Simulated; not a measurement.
# V4GaS8: pressure series

Base system: V$_{4}$GaS$_{8}$ (space group F-43m, No. 216; a = 9.508 Å).

Cell and atoms are relaxed at each pressure.

All numbers come from an electronic-structure code, PBEsol, PAW, cutoff 420 eV, no SOC.

| pressure (GPa) | volume per atom (Å³/atom) |
|---|---|
| -2 | 16.928 |
| -1 | 16.723 |
| 0 | 16.532 |
| 0.3 | ? |
| 0.7 | 16.408 |
| 1.5 | 16.270 |
| 3 | 16.029 |
| 5 | 15.738 |
| 10 | 15.118 |

Fit the third-order Birch–Murnaghan form P(V) = (3B₀/2)[(V₀/V)^(7/3) − (V₀/V)^(5/3)]·[1 + (3/4)(B₀′ − 4)((V₀/V)^(2/3) − 1)] (squares taken in P) to the rows shown and predict the withheld row.

Least squares on the printed values gives V₀ = 16.533 Å³/atom, B₀ = 89.9 GPa, B₀′ = 4.8; this predicts 16.479 Å³/atom, and the run gives 16.479 Å³/atom, in agreement.

Load acts through the strain it causes; cell and atoms are relaxed under it. No phonon test of stability was made. No other phases were tried under pressure. Starting moments died away, wholly or in part, for the base; another magnetic solution may exist. The final runs are not spin-polarised. An odd electron count without spin: V4GaS8.
